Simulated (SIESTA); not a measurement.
# Short convergence ladders for PbTiO₃ (P4mm, 5 atoms in the cell)

```
PbTiO3
1.0
    3.98985     0.00000     0.00000
    0.00000     3.98985     0.00000
    0.00000     0.00000     3.98985
Ti Pb O
1 1 3
Cartesian
  1.99493   1.99493   2.04493
  0.00000   0.00000   0.00000
  1.99493   0.00000   1.99493
  0.00000   1.99493   1.99493
  1.99493   1.99493   0.00000
```

Base method: SIESTA 5.4.2 with GGA PBE, numerical atomic orbitals DZP, PseudoDojo PBE standard norm-conserving potentials (rewritten from UPF to PSML).

Base settings: XC.functional = GGA; XC.authors = PBE; potentials = PseudoDojo PBE standard; PAO.BasisSize = DZP; PAO.EnergyShift = 0.01 Ry; MeshCutoff = 350 Ry; kgrid.MonkhorstPack = 3 3 3; OccupationFunction = FD; ElectronicTemperature = 20 meV; MaxSCFIterations = 150.

Core times come from one kind of shared machine, to one figure; runs under 30 s give none.

**Shifted k-point meshes**

Shifted meshes do not hold Γ, so a gap read on them misses any band edge there.

Only quantities that move along the ladder and can be compared are tabulated.

| kgrid.MonkhorstPack | free energy less the last step's (meV/atom) | pressure (GPa) | largest difference of a force vector from the last step's (eV/Å) | gap on the mesh (eV) | core time / last (rough) |
|---|---|---|---|---|---|
| 2 2 2 shifted by 0.5 0.5 0.5 | -37.15 | -4.41 | 0.533 | 3.386 | 0.1 |
| 4 4 4 shifted by 0.5 0.5 0.5 | -3.24 | -4.40 | 0.054 | 2.397 | 0.2 |
| 6 6 6 shifted by 0.5 0.5 0.5 | -0.07 | -4.28 | 0.005 | 2.083 | 0.1 |
| 8 8 8 shifted by 0.5 0.5 0.5 | -0.03 | -4.29 | 0.001 | 1.870 | 0.2 |
| 10 10 10 shifted by 0.5 0.5 0.5 | 0.00 | -4.29 | 0.000 | 1.755 | 0.3 |
| 12 12 12 shifted by 0.5 0.5 0.5 | 0.00 | -4.29 | 0.000 | 1.687 | 0.4 |
| 16 16 16 shifted by 0.5 0.5 0.5 | 0.00 | -4.29 | 0.000 | 1.615 | 1 |

Coarsest kgrid.MonkhorstPack that holds the forces within 0.02 eV/Å of the last step, with all finer ones: 6 6 6 shifted by 0.5 0.5 0.5, at about 0.1 of the last step's time; the step before is off by 0.054 eV/Å.

Coarsest kgrid.MonkhorstPack that holds the pressure within 0.1 GPa of the last step, with all finer ones: 6 6 6 shifted by 0.5 0.5 0.5, at about 0.1 of the last step's time; the step before is off by 0.11 GPa.

**The SCF threshold**

In this ladder: SCF.DM.Tolerance = default; SCF.DM.Converge = false; SCF.H.Converge = false; SCF.FreeE.Converge = true.

The mesh stays at the base's, so the ladder's end is converged at best in this setting alone.

Only quantities that move along the ladder and can be compared are tabulated; the gap is left out on so coarse a mesh.

| SCF.FreeE.Tolerance | free energy less the last step's (meV/atom) | pressure (GPa) | largest difference of a force vector from the last step's (eV/Å) | core time / last (rough) |
|---|---|---|---|---|
| 1.0E-01 eV | 16.27 | -5.62 | 0.136 | 0.6 |
| 1.0E-02 eV | 16.27 | -5.62 | 0.136 | 0.4 |
| 1.0E-03 eV | 16.27 | -5.62 | 0.136 | 0.3 |
| 1.0E-04 eV | 16.27 | -5.62 | 0.136 | 0.5 |
| 1.0E-05 eV | 0.00 | -4.28 | 0.000 | 0.4 |
| 1.0E-07 eV | 0.00 | -4.28 | 0.000 | 0.5 |
| 1.0E-10 eV | 0.00 | -4.28 | 0.000 | 0.7 |
| 1.0E-12 eV | 0.00 | -4.28 | 0.000 | 1 |

Coarsest SCF.FreeE.Tolerance that holds the free energy within 0.5 meV/atom of the last step, with all finer ones: 1.0E-05 eV, at about 0.4 of the last step's time; the step before is off by 16 meV/atom.

Coarsest SCF.FreeE.Tolerance that holds the forces within 0.01 eV/Å of the last step, with all finer ones: 1.0E-05 eV, at about 0.4 of the last step's time; the step before is off by 0.14 eV/Å.

Coarsest SCF.FreeE.Tolerance that holds the pressure within 0.1 GPa of the last step, with all finer ones: 1.0E-05 eV, at about 0.4 of the last step's time; the step before is off by 1.3 GPa.

Two neighbours can agree and both be off: 1.0E-01 eV and 1.0E-02 eV differ by 0.00 meV/atom in the free energy, yet lie about 16 meV/atom from the last step.

**The width of Fermi-Dirac smearing**

The mesh stays at the base's, so the ladder's end is converged at best in this setting alone.

Only quantities that move along the ladder and can be compared are tabulated; the gap is left out on so coarse a mesh.

```tsv
ElectronicTemperature	free energy less the last step's (meV/atom)	pressure (GPa)	largest difference of a force vector from the last step's (eV/Å)
1000 meV	-391.18	5.38	0.781
500 meV	-44.46	-2.67	0.323
200 meV	-0.66	-4.23	0.018
100 meV	0.00	-4.28	0.000
```

Widest ElectronicTemperature that holds the forces within 0.02 eV/Å: not settled: the last two steps still differ by 0.018 eV/Å, over half the tolerance, so the ladder does not show it.

Widest ElectronicTemperature that holds the pressure within 1 GPa of the last step, with all finer ones: 200 meV; the step before is off by 1.6 GPa.

Widest ElectronicTemperature that holds the free energy within 5 meV/atom of the last step, with all finer ones: 200 meV; the step before is off by 44 meV/atom.

On the base run: the starting cell has typed, rounded lattice constants, without a prior relaxation at this level. Its lattice was rescaled by up to half a per cent. One atom was moved a little off its site on purpose. Spin-orbit coupling is off. Values carry the incompleteness of an atom-centred basis. In the base run, with a pressure of about -4 GPa the cell is away from its equilibrium volume at this level. Another mesh or the band path of this cell gives a smaller gap, so this value is not converged in the mesh.
